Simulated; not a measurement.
Take SnS2 in the CdI2 type structure (space group P-3m1, No. 164; layered, stacked along the Cartesian z axis) as the base.

```
CELL_PARAMETERS angstrom
      3.62607     0.00000     0.00000
     -1.81304     3.14027     0.00000
      0.00000     0.00000     5.57286
ATOMIC_POSITIONS crystal
  Sn 0.00000 0.00000 0.00000
  S  0.33333 0.66667 0.26445
  S  0.66667 0.33333 0.73555
```

Method: PBEsol-D3(BJ) (plane waves to 420 eV, PAW, scalar-relativistic without spin-orbit coupling).

For the base:

| Property | Result |
|---|---|
| Smallest direct gap | 1.58 eV |
| Lattice parameter a | 3.626 Å |
| Band gap | 0.96 eV |
| Gap character | indirect, K–Γ (87 % along) → k = (0, 0.455, 1/3) in the run's primitive reciprocal basis |
| Width of the top valence band | 2.13 eV |

One thing is altered: hydrostatic tension (pressure −2 GPa).

Q: How does this affect the smallest direct gap, lattice parameter a, band gap, gap character and width of the top valence band?

A: The smallest direct gap rises by 0.24 eV, from 1.58 eV to 1.82 eV; the lattice parameter a goes up by 0.027 Å to 3.653 Å; the band gap rises by 0.40 eV to 1.36 eV; the gap stays indirect, with the valence band maximum still on the Γ–K line but further from Γ, at k = (0.091, 0.091, 0), and the conduction band minimum still at k = (0, 0.455, 1/3), both in the run's primitive reciprocal basis; the width of the top valence band shrinks by 0.84 eV, from 2.13 eV to 1.29 eV.

Load acts through the strain it causes; cell and atoms are relaxed under it. Stability against distortions was not tested.

The program is a quantum-chemistry and plane-wave code.
